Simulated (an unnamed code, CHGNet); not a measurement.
# PbS (Cmcm, No. 63; start mp-1018115; another space group than a measured phase of this formula): properties by level of theory

| level (code) | equilibrium volume per atom (Å³/atom) | enthalpy of formation (eV/atom) |
|---|---|---|
| CHGNet-r²SCAN (CHGNet) | 27.59 | -0.636 |
| LDA (unnamed code) | 24.25 | -0.522 |
| PBE (unnamed code) | 27.52 | -0.510 |
| PBEsol (unnamed code) | 25.14 | -0.511 |
| PBE-D3(BJ) (unnamed code) | 25.51 | -0.558 |
| PBE-D4 (unnamed code) | 25.54 | -0.570 |

Caveats: the relaxation could not lower the start's symmetry, so the cell can be a saddle point above a distorted one (CHGNet-r²SCAN, LDA, PBE, PBEsol, PBE-D3(BJ), PBE-D4). The PBE-D3(BJ) and PBE-D4 runs warned that an interatomic distance in the relaxed geometry lies near a switch of the dispersion term, which can move the cell. The unnamed code's density-functional and Hartree–Fock values are scalar-relativistic unless marked +SOC, with PAW data made under PBE.

A start named mp-… is a Materials Project structure, which can be a computed phase never made.

The unnamed code is a quantum-chemistry and plane-wave program.
